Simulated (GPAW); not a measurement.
# GPAW on TbTl (P4mm, 2 atoms in the cell)

No slip was planted in this input, yet its SCF did not converge at the first settings. Method: DFT LDA (Perdew-Wang 92), plane waves, GPAW PAW datasets LDA (gpaw-data 1.0.1).

This input was run:

```python
from ase import Atoms
from ase.units import GPa
from gpaw import GPAW, PW

atoms = Atoms(['Tb', 'Tl'],
              cell=[[3.767145, 0.000000, 0.000000],
                    [0.000000, 3.767145, 0.000000],
                    [0.000000, 0.000000, 3.767145]],
              scaled_positions=[[0.000000, 0.000000, 0.013273],
                                [0.500000, 0.500000, 0.500000]],
              pbc=True)

atoms.set_initial_magnetic_moments([6.0, 0.0])

calc = GPAW(spinpol=True,
            mode=PW(800),
            xc='LDA',
            kpts={'size': (4, 4, 4), 'gamma': True},
            occupations={'name': 'methfessel-paxton', 'width': 0.1, 'order': 0},
            nbands=-10,
            symmetry={'symmorphic': False, 'tolerance': 0.0005},
            maxiter=100,
            txt='-')

atoms.calc = calc

energy = atoms.get_potential_energy()
print('Energy (eV):', round(energy, 6))
forces = atoms.get_forces()
print('Forces (eV/Ang):')
print(forces.round(5))
stress = atoms.get_stress()
print('Stress (GPa, Voigt):', (stress / GPa).round(4))
```

Log, with long lists cut:

```
     iter     time        total  log10-change:  magmom
                         energy   eigst   dens
iter:   1 --:--:--   -21.820827                   +5.8408
iter:   2 --:--:--   -11.543426   -0.90  -0.97    +3.1960
iter:   3 --:--:--   -12.199502   -1.51  -1.56    +3.9500
iter:   4 --:--:--   -11.398447   -1.85  -1.38    +3.1829
iter:   5 --:--:--   -11.127125   -1.35  -1.60    +2.5287
   [... 10 lines left out ...]
iter:  16 --:--:--   -11.909066   -3.86  -1.99    +6.7044
iter:  17 --:--:--   -11.957457   -3.43  -2.11    +6.4363
iter:  18 --:--:--   -11.979276   -3.58  -2.22    +6.5205
iter:  19 --:--:--   -11.991904   -3.61  -2.03    +6.3632
iter:  20 --:--:--   -11.993891c  -2.85  -2.17    +6.0499
   [... lines left out ...]
iter:  99 --:--:--   -12.012205c  -4.52  -2.30    +5.8312
iter: 100 --:--:--   -12.050017   -4.54  -2.35    +5.7898

Did not converge!

Here are some tips:

1) Make sure the geometry and spin-state is physically sound.
2) Use less aggressive density mixing.
3) Solve the eigenvalue problem more accurately at each scf-step.
4) Use a smoother distribution function for the occupation numbers.
5) Try adding more empty states.
6) Use enough k-points.
7) Don't let your structure optimization algorithm take too large steps.
8) Solve the Poisson equation more accurately.
9) Better initial guess for the wave functions.

See details here:

    https://gpaw.readthedocs.io/documentation/convergence.html
Traceback (most recent call last):
   [... frames left out ...]
gpaw.KohnShamConvergenceError: Did not converge!  See text output for help.
```

Question: Which changes of the SCF settings fix it?

Answer: This is not unique; one that fits is Convergence came with: occupations.name: methfessel-paxton → fermi-dirac; occupations.width: 0.1 eV → 0.2 eV; occupations.order: 0 → default.

```json
[
 {"change": "mixer.backend: default → fft", "ending": "not converged", "iterations": "100", "energy (eV/atom)": "–", "net moment (μB/atom)": "–"},
 {"change": "eigensolver: default → {name: davidson, niter: 1}", "ending": "not converged", "iterations": "100", "energy (eV/atom)": "–", "net moment (μB/atom)": "–"},
 {"change": "mixer.beta: default → 0.01", "ending": "not converged", "iterations": "100", "energy (eV/atom)": "–", "net moment (μB/atom)": "–"},
 {"change": "mixer.beta: default → 0.05; mixer.weight: default → 100", "ending": "not converged", "iterations": "100", "energy (eV/atom)": "–", "net moment (μB/atom)": "–"},
 {"change": "occupations.name: methfessel-paxton → fermi-dirac; occupations.width: 0.1 eV → 0.2 eV; occupations.order: 0 → default", "ending": "converged", "iterations": "94", "energy (eV/atom)": "-6.2727", "net moment (μB/atom)": "2.93"}
]
```

The starting cell comes from a database of computed structures (which also holds hypothetical and non-ambient phases and stackings), without a prior relaxation at this level. Its lattice was rescaled by up to half a per cent. One atom was moved a little off its site on purpose. The energy in the table is the free energy, which includes the entropy term of the 0.2 eV smearing; extrapolated to zero smearing, the energy is -12.143 eV per cell. Plain LDA, without a Hubbard U, treats terbium's open 4f shell poorly, so the converged state shows a cure for the SCF and not a reliable electronic structure.
